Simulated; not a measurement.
**SrO: response to strain**

Take SrO in the rock salt structure (space group Fm-3m, No. 225; a = 5.122 Å) as the base. Axes: x, y, z lie along the cube axes.

Strains are applied to the cell and any free atomic positions relax; under biaxial strain the out-of-plane vector relaxes too.

The values are results of PBEsol/PAW, spin-orbit coupling left out, not measurements.

Candidates:
(a) biaxial strain −0.42 %, plane normal [111], relaxed out of plane
(b) biaxial strain −0.83 %, plane normal [111], relaxed out of plane
(c) biaxial strain +1.25 %, plane normal [111], relaxed out of plane
(d) biaxial strain +0.83 %, plane normal [111], relaxed out of plane
(e) biaxial strain +1.67 %, plane normal [111], relaxed out of plane

Question: Order them by out-of-plane strain, highest first.

Answer: (b) biaxial strain −0.83 %, plane normal [111], relaxed out of plane (+0.57 %), (a) biaxial strain −0.42 %, plane normal [111], relaxed out of plane (+0.28 %), (d) biaxial strain +0.83 %, plane normal [111], relaxed out of plane (-0.57 %), (c) biaxial strain +1.25 %, plane normal [111], relaxed out of plane (-0.86 %), (e) biaxial strain +1.67 %, plane normal [111], relaxed out of plane (-1.16 %)

Stability against distortions was not tested.
